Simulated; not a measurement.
```
CoLaO3
1.0
    3.76387     0.00000     0.00000
    0.00000     3.76387     0.00000
    0.00000     0.00000     3.76387
La Co O
1 1 3
Cartesian
  1.88193   1.88193   1.88193
  0.00000   0.00000   0.00000
  1.88193   0.00000   0.00000
  0.00000   1.88193   0.00000
  0.00000   0.00000   1.88193
```
The run started spin-polarised.

Problem. Started from parallel moments at a Fermi-Dirac width of 0.03 eV, does a moment survive in PBEsol?

Solution. Yes, the run ends ferromagnetic: total moment 1.32 μB a cell, absolute 1.38 μB. That a moment survives doesn't show that this state lies below the nonmagnetic one, whose energy wasn't compared; other orders weren't tried. Real LaCoO3 is rhombohedral, and at low temperature it is a nonmagnetic insulator with low-spin Co³⁺.

Spin-orbit coupling is left out.

Computed structure, not matched to a measured one here, so possibly hypothetical: LaCoO3 (Pm-3m).
